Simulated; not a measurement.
Starting structure for C on the 1x1 (0001) surface of hcp Ti, one in a 1x1 cell, started at the site 'bridge Ti-Ti (span 2.9 Å)'.

```
CELL_PARAMETERS angstrom
      2.93864     0.00000     0.00000
     -1.46932     2.54493     0.00000
      0.00000     0.00000    26.00000
ATOMIC_POSITIONS crystal
  Ti 0.66667 0.33333 0.36988
  Ti 0.33333 0.66667 0.45305
  Ti 0.66667 0.33333 0.54695
  Ti 0.33333 0.66667 0.63012
  C  0.33333 0.16667 0.70397
```

All values below come from PBE (plane waves to 420 eV, PAW).

Set-up: 5 atoms, 6.8 Å thick at the start under the adsorbate (thin: gaps and levels are the slab's own); mesh 12x12x1; 0.1 eV smearing; dipole correction on; 2 atoms held, the rest relaxed; held to the start's symmetry, so lower structures may exist; no spin, no spin-orbit, no U, no dispersion correction. Held atoms (counted from 1): 1, 2.

**Question.** Which atoms move most when this structure relaxes, how far, and what energy is gained?

**Answer.** the energy falls by 2.24 eV; the adsorbate rearranged the host. At the end it is bonded to 3 Ti. In PBE it is, or lies within 0.03 eV of, the lowest of the starts that converged. Moves over a fifth of the largest (Å, atoms counted from 1):

```csv
atom,Δx,Δy,Δz
Ti4,1.47,0.85,0.34
C5,0.74,0.42,-0.76
```

Path of the relaxation:

```csv
step,E − E_final (eV),largest force component (eV/Å)
1,2.241,3.039
3,0.567,0.273
5,0.438,0.512
7,0.151,1.274
10,0.041,0.120
12,0.008,0.044
14,0.000,0.035
16,0.000,0.019
```
